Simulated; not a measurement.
## The (110) surface of rock-salt SnTe in its 1x1 cell (cut with top plane Sn + Te, bottom plane Sn + Te), outermost plane spacing 2.27 Å in the ideal cut

Calculation: PBE (plane waves to 420 eV, PAW).

Model: 12-atom slab, Sn6Te6, 11.3 Å thick at the start, 6x4x1 mesh, Fermi-Dirac 0.025 eV, dipole correction, all atoms relaxed; held to the start's symmetry, so lower structures may exist; no spin, no spin-orbit, no U.

```json
{
 "surface energy (mean of both faces)": "0.20 J/m^2",
 "surface_energy_before_relaxation": "0.39 J/m²",
 "ionisation potential (bulk valence edge below the top vacuum level)": "4.68 eV",
 "electron affinity (the ionisation potential less the bulk band gap)": "4.63 eV",
 "gap_of_the_slab_on_its_k_mesh": "0.57 eV",
 "highest_filled_level_below_the_top_vacuum_level": "4.53 eV",
 "energy_released_by_relaxation": "0.70 eV",
 "cost": "about 7 core-minutes (a rough figure)"
}
```
